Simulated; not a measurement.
**PbTiO3 under a change: x(Hg) = 0.5, 10 atoms, P4mm**

Consider PbTiO3 (space group P4mm, No. 99; a = 3.860 Å, c = 4.260 Å).

The other end (x = 1) is TiHgO$_{3}$ (space group P4mm, No. 99; a hypothetical phase, not in the database extracts checked): 11.91 Å³/atom, gap zero; this end may not be an ambient phase.

It is then changed as follows: a fraction x = 0.5 of the Pb sites is given to Hg, ordered in a cell of 10 atoms (starting symmetry P4mm) and fully relaxed.

Method: PBEsol, PAW, cutoff 420 eV, scalar-relativistic without spin-orbit coupling. Settings: 9×9×4 k-points, 0.05 eV Fermi–Dirac smearing, for the changed cell.

The volume per atom falls by 0.54 Å³, from 12.70 Å³ to 12.16 Å³ and the density grows by 0.26 g/cm³ to 8.19 g/cm³. The shortest interatomic distance increases by 0.013 Å (1.762 Å → 1.775 Å) and the band gap shrinks by 1.22 eV to 0.48 eV. The gap character (in this cell's own zone, which can be folded) amounts to indirect, R → Z and the mixing energy is -0.01 eV/atom (to 0.01 eV only: unlike meshes or grids) (against an end that may be hypothetical). The deviation of the volume from the linear (Vegard-type) interpolation amounts to -1.2 %.

Final structure:

```
CELL_PARAMETERS angstrom
      3.86304     0.00000     0.00000
      0.00000     3.86304     0.00000
      0.00000     0.00000     8.14657
ATOMIC_POSITIONS crystal
  Ti 0.50000 0.50000 0.23161
  Ti 0.50000 0.50000 0.72251
  Pb 0.00000 0.00000 0.99386
  Hg 0.00000 0.00000 0.50424
  O  0.50000 0.50000 0.44945
  O  0.50000 0.50000 0.94298
  O  0.50000 0.00000 0.19187
  O  0.50000 0.00000 0.68880
  O  0.00000 0.50000 0.19187
  O  0.00000 0.50000 0.68880
```

These are small ordered cells, not random alloys; other orderings at the same x differ. With Hg and Pb present, leaving out spin-orbit coupling can change the band edges. Stability against distortions was not tested. No Hubbard U is applied, and correlation can decide whether such a compound is a metal. All final runs are without spin polarisation. The zero or small gap of TiHgO3 can change with the level of theory.
